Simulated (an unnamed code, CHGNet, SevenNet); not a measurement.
**SrHfO3 (I4/mcm, No. 140; start mp-3721; the tetragonal high-temperature phase; at room temperature SrHfO3 is orthorhombic, Pnma): properties by level of theory**

| level (code) | equilibrium lattice constant a (Å) | lattice parameter c (Å) |
|---|---|---|
| CHGNet 0.3.0 (CHGNet) | 5.778 | 8.326 |
| SevenNet-l3i5 (SevenNet) | 5.780 | 8.331 |
| LDA (unnamed code) | 5.654 | 8.206 |
| PBEsol (unnamed code) | 5.715 | 8.271 |
| PBE-D3(BJ) (unnamed code) | 5.748 | 8.317 |
| PBE-D4 (unnamed code) | 5.757 | 8.323 |

Caveats: the relaxation could not lower the start's symmetry, so the cell can be a saddle point above a distorted one (CHGNet 0.3.0, SevenNet-l3i5, LDA, PBEsol, PBE-D3(BJ), PBE-D4). The unnamed code's density-functional and Hartree–Fock values are scalar-relativistic unless marked +SOC, with PAW data made under PBE.

Computed values are for the static lattice.

A start named mp-… is a Materials Project structure.

The unnamed code is a program for electronic structure.
